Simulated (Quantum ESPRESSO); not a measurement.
# Quantum ESPRESSO run on LaMg6Zn (Amm2, 8 atoms in the cell): self-consistent single point

Level of theory: PBEsol, SSSP 1.1.2 efficiency (PBE) pseudopotentials (plane waves; Quantum ESPRESSO).

Input as run:

```fortran
&control
   calculation = 'scf'
   prefix = 'pwscf'
   outdir = './tmp/'
   pseudo_dir = './'
   tprnfor = .true.
   tstress = .true.
/
&system
   ibrav = 0
   nat = 8
   ntyp = 3
   ecutwfc = 50
   ecutrho = 400
   occupations = 'smearing'
   smearing = 'fd'
   degauss = 0.0073499
   input_dft = 'pbesol'
/
&electrons
   conv_thr = 1.0d-10
/
ATOMIC_SPECIES
La   138.9055  La.GGA-PBE-paw-v1.0.UPF
Mg    24.3050  Mg.pbe-n-kjpaw_psl.0.3.0.UPF
Zn    65.3800  Zn_pbe_v1.uspp.F.UPF
ATOMIC_POSITIONS crystal
La    0.500000000    0.673870000    0.673870000
Mg    0.000000000    0.310250000    0.841870000
Mg    0.000000000    0.841870000    0.310250000
Mg    0.000000000    0.331760000    0.331760000
Mg    0.500000000    0.161120000    0.680480000
Mg    0.500000000    0.680480000    0.161120000
Mg    0.500000000    0.163280000    0.163280000
Zn    0.000000000    0.837390000    0.837390000
K_POINTS automatic
4 3 3  1 1 1
CELL_PARAMETERS angstrom
   5.071950000     0.000000000     0.000000000
   0.000000000     3.360860000     5.792555000
   0.000000000    -3.360860000     5.792555000
```

Log, with long lists cut:

```
     file Mg.pbe-n-kjpaw_psl.0.3.0.UPF: wavefunction(s)  3S renormalized

     Message from routine setup:
     using ibrav=0 with symmetry is DISCOURAGED, use correct ibrav instead
     G-vector sticks info
     --------------------
     sticks:   dense  smooth     PW     G-vecs:    dense   smooth      PW
     Sum        3869    1927    545               180069    63759    9451

     bravais-lattice index     =            0
     lattice parameter (alat)  =       9.5846  a.u.
     unit-cell volume          =    1332.6685 (a.u.)^3
     number of atoms/cell      =            8
     number of atomic types    =            3
     number of electrons       =        43.00
     number of Kohn-Sham states=           26
     kinetic-energy cutoff     =      50.0000  Ry
     charge density cutoff     =     400.0000  Ry
     scf convergence threshold =      1.0E-10
     mixing beta               =       0.7000
     number of iterations used =            8  plain     mixing
     Exchange-correlation= PBESOL
                           (   1   4  10   8   0   0   0)

     crystal axes: (cart. coord. in units of alat)
               a(1) = (   1.000000   0.000000   0.000000 )
               a(2) = (   0.000000   0.662637   1.142077 )
               a(3) = (   0.000000  -0.662637   1.142077 )

     reciprocal axes: (cart. coord. in units 2 pi/alat)
               b(1) = (  1.000000  0.000000 -0.000000 )
               b(2) = ( -0.000000  0.754561  0.437799 )
               b(3) = (  0.000000 -0.754561  0.437799 )

     ./La.GGA-PBE-paw-v1.0.UPF
     Pseudo is Projector augmented-wave + core cor, Zval = 11.0
     Shape of augmentation charge: BESSEL
     Using radial grid of 1101 points,  8 beta functions with:
     Q(r) pseudized with 0 coefficients

     ./Mg.pbe-n-kjpaw_psl.0.3.0.UPF
     Pseudo is Projector augmented-wave + core cor, Zval =  2.0
     Shape of augmentation charge: PSQ
     Using radial grid of 1129 points,  4 beta functions with:
     Q(r) pseudized with 0 coefficients

     ./Zn_pbe_v1.uspp.F.UPF
     Pseudo is Ultrasoft, Zval = 20.0
     Using radial grid of  943 points,  6 beta functions with:
     Q(r) pseudized with  8 coefficients,  rinner =    1.100   1.100   1.100
                                                       1.100   1.100

     atomic species   valence    mass     pseudopotential
     La               11.00   138.90550     La( 1.00)
     Mg                2.00    24.30500     Mg( 1.00)
     Zn               20.00    65.38000     Zn( 1.00)

      4 Sym. Ops. (no inversion) found

   Cartesian axes

     site n.     atom                  positions (alat units)
         1        La     tau(   1) = (   0.5000000   0.0000000   1.5392222  )
         2        Mg     tau(   2) = (   0.0000000  -0.3522709   1.3158092  )
         3        Mg     tau(   3) = (   0.0000000   0.3522709   1.3158092  )
         4        Mg     tau(   4) = (   0.0000000   0.0000000   0.7577906  )
         5        Mg     tau(   5) = (   0.5000000  -0.3441470   0.9611716  )
         6        Mg     tau(   6) = (   0.5000000   0.3441470   0.9611716  )
         7        Mg     tau(   7) = (   0.5000000   0.0000000   0.3729565  )
         8        Zn     tau(   8) = (   0.0000000   0.0000000   1.9127269  )

     number of k points=     8  Fermi-Dirac smearing, width (Ry)=  0.0073
                       cart. coord. in units 2pi/alat
        k(    1) = (   0.1250000   0.0000000   0.1459330), wk =   0.2222222
        k(    2) = (   0.1250000   0.5030409  -0.1459330), wk =   0.4444444
        k(    3) = (   0.1250000   0.2515204  -0.0000000), wk =   0.2222222
        k(    4) = (   0.1250000   0.0000000  -0.4377990), wk =   0.1111111
        k(    5) = (   0.3750000   0.0000000   0.1459330), wk =   0.2222222
        k(    6) = (   0.3750000   0.5030409  -0.1459330), wk =   0.4444444
        k(    7) = (   0.3750000   0.2515204  -0.0000000), wk =   0.2222222
        k(    8) = (   0.3750000   0.0000000  -0.4377990), wk =   0.1111111

     Dense  grid:   180069 G-vectors     FFT dimensions: (  64,  81,  81)

     Smooth grid:    63759 G-vectors     FFT dimensions: (  45,  60,  60)

     Initial potential from superposition of free atoms

     starting charge      42.9858, renormalised to      43.0000

     Self-consistent Calculation

     iteration #  1     ecut=    50.00 Ry     beta= 0.70
     Davidson diagonalization with overlap
     ethr =  1.00E-02,  avg # of iterations =  2.0

     total energy              =   -1108.81278641 Ry
     estimated scf accuracy    <       0.75481419 Ry

     iteration #  2     ecut=    50.00 Ry     beta= 0.70
     Davidson diagonalization with overlap
     ethr =  1.76E-03,  avg # of iterations =  8.9

     total energy              =   -1109.10982315 Ry
     estimated scf accuracy    <       2.47566490 Ry

     iteration #  3     ecut=    50.00 Ry     beta= 0.70
     Davidson diagonalization with overlap
     ethr =  1.76E-03,  avg # of iterations =  4.0

     total energy              =   -1109.33769942 Ry
     estimated scf accuracy    <       0.18397297 Ry

   [... 11 blocks of this kind left out ...]

     iteration # 15     ecut=    50.00 Ry     beta= 0.70
     Davidson diagonalization with overlap
     ethr =  9.58E-12,  avg # of iterations =  3.0

     total energy              =   -1109.36350849 Ry
     estimated scf accuracy    <          4.6E-10 Ry

     iteration # 16     ecut=    50.00 Ry     beta= 0.70
     Davidson diagonalization with overlap
     ethr =  1.08E-12,  avg # of iterations = 16.4

     End of self-consistent calculation

          k = 0.1250 0.0000 0.1459 (  7940 PWs)   bands (ev):

  -120.5386 -74.7012 -74.6996 -74.6953 -27.3571 -11.1240 -11.1143 -11.1084
    -1.5009  -1.4760  -1.4720  -1.4659  -1.4624  -0.9454   1.7746   2.6373
     2.7053   3.3567   4.0441   4.2927   4.8131   5.3949   5.7841   6.1239
     6.6014   6.7738

          k = 0.1250 0.5030-0.1459 (  7966 PWs)   bands (ev):

  -120.5386 -74.7012 -74.6996 -74.6954 -27.3570 -11.1285 -11.1141 -11.1108
    -1.4987  -1.4759  -1.4733  -1.4650  -1.4612  -0.2460   0.6200   1.5351
     3.2169   3.8767   4.3258   4.6259   4.9426   5.6889   6.1169   6.3767
     6.6123   6.7007

   [... 6 blocks of this kind left out ...]

     the Fermi energy is     5.3179 ev

!    total energy              =   -1109.36350849 Ry
     estimated scf accuracy    <          2.6E-11 Ry
     smearing contrib. (-TS)   =      -0.01126453 Ry
     internal energy E=F+TS    =   -1109.35224396 Ry

     The total energy is F=E-TS. E is the sum of the following terms:
     one-electron contribution =    -599.43450773 Ry
     hartree contribution      =     309.85226519 Ry
     xc contribution           =     -59.70526495 Ry
     ewald contribution        =    -185.75469035 Ry
     one-center paw contrib.   =    -574.31004611 Ry

     convergence has been achieved in  16 iterations

     Forces acting on atoms (cartesian axes, Ry/au):

     atom    1 type  1   force =     0.00000000    0.00000000    0.00412964
     atom    2 type  2   force =     0.00000000    0.00006716   -0.00302589
     atom    3 type  2   force =     0.00000000   -0.00006716   -0.00302589
     atom    4 type  2   force =     0.00000000    0.00000000   -0.00041431
     atom    5 type  2   force =     0.00000000   -0.00117474   -0.00015605
     atom    6 type  2   force =     0.00000000    0.00117474   -0.00015605
     atom    7 type  2   force =     0.00000000    0.00000000    0.00083335
     atom    8 type  3   force =     0.00000000    0.00000000    0.00181519

     Total force =     0.006507     Total SCF correction =     0.000011

          total   stress  (Ry/bohr**3)                   (kbar)     P=      -13.34
  -0.00011624   0.00000000   0.00000000          -17.10        0.00        0.00
   0.00000000  -0.00007448   0.00000000            0.00      -10.96        0.00
   0.00000000   0.00000000  -0.00008132            0.00        0.00      -11.96

   JOB DONE.
```

The run converged in 16 iterations.

The starting cell comes from a database of computed structures (which also holds hypothetical and non-ambient phases and stackings), without a prior relaxation at this level.

Cost on one core of a shared machine: roughly 6 min.
